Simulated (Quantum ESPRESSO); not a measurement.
A working Quantum ESPRESSO input for Li3MnF6 (Cc, 20 atoms in the cell) (DFT, LDA (PZ), plane waves, GBRV 1.5 ultrasoft (LDA) pseudopotentials):

```fortran
&CONTROL
    calculation = 'scf',
    prefix = 'Li3MnF6',
    outdir = './out',
    pseudo_dir = './',
    tprnfor = .true.,
    tstress = .true.,
/
&SYSTEM
    ibrav = 0,
    nat = 20,
    ntyp = 3,
    ecutwfc = 50,
    ecutrho = 400,
    occupations = 'smearing',
    smearing = 'gauss',
    degauss = 0.00147,
    nspin = 2,
    starting_magnetization(2) = 0.267,
/
&ELECTRONS
    conv_thr = 1.0d-10,
    mixing_beta = 0.3,
/
ATOMIC_SPECIES
Li     6.9400  li_lda_v1.4.uspp.F.UPF
Mn    54.9380  mn_lda_v1.5.uspp.F.UPF
F     18.9984  f_lda_v1.4.uspp.F.UPF
ATOMIC_POSITIONS {crystal}
Li    0.6443100000    0.3314300000    0.0511200000
Li    0.3314300000    0.6443100000    0.5511200000
Li    0.0066000000    0.0195000000    0.7490800000
Li    0.0195000000    0.0066000000    0.2490800000
Li    0.6750000000    0.3344400000    0.4485600000
Li    0.3344400000    0.6750000000    0.9485600000
Mn    0.6667300000    0.3345500000    0.7502900000
Mn    0.3345500000    0.6667300000    0.2502900000
F     0.6782600000    0.6370200000    0.6332300000
F     0.6370200000    0.6782600000    0.1332300000
F     0.9639800000    0.6443400000    0.8685400000
F     0.6443400000    0.9639800000    0.3685400000
F     0.3422900000    0.3317300000    0.8747200000
F     0.3317300000    0.3422900000    0.3747200000
F     0.3606100000    0.0258100000    0.6337300000
F     0.0258100000    0.3606100000    0.1337300000
F     0.9779000000    0.3191400000    0.6237300000
F     0.3191400000    0.9779000000    0.1237300000
F     0.6700200000    0.0392200000    0.8667200000
F     0.0392200000    0.6700200000    0.3667200000
K_POINTS {automatic}
4 4 2  0 0 0
CELL_PARAMETERS {angstrom}
   2.5497800000    -4.4755200000     0.0000000000
   2.5497800000     4.4755200000     0.0000000000
  -0.4404140000     0.0000000000     9.6366810000
```

The run converged in 15 iterations: free energy E − TS -14869.1762 eV; top of the valence band (on the code's own zero) 3.31 eV; gap on the k-point mesh 0.24 eV; pressure -8.92 GPa; largest force (vector length) 0.854 eV/Å; size of the cell's spin moment 8.00 μB. Each of these slips is then made, one at a time:

(1)
```diff
+    celldm(1) = 9.733769,
```

(2)
```diff
+    nbnd = 65,
```

Task: Predict the outcome of each change.

Result: 
(1) The cell or its scale given twice. The program stopped before any SCF iteration.
```
Error in routine cell_base_init (2):
lattice parameter specified twice
```

(2) Too few bands. The program stopped before any SCF iteration.
```
Error in routine setup (1):
too few bands
```

The starting cell comes from a database of computed structures (which also holds hypothetical and non-ambient phases and stackings), without a prior relaxation at this level. The magnetic order is the one reached from the typed start; others were not searched systematically. In the base run, with a pressure of about -9 GPa the cell is away from its equilibrium volume at this level.

Left out of this page: 3 runs of the series outside the window shown, repeating another row's setting, or not comparable.
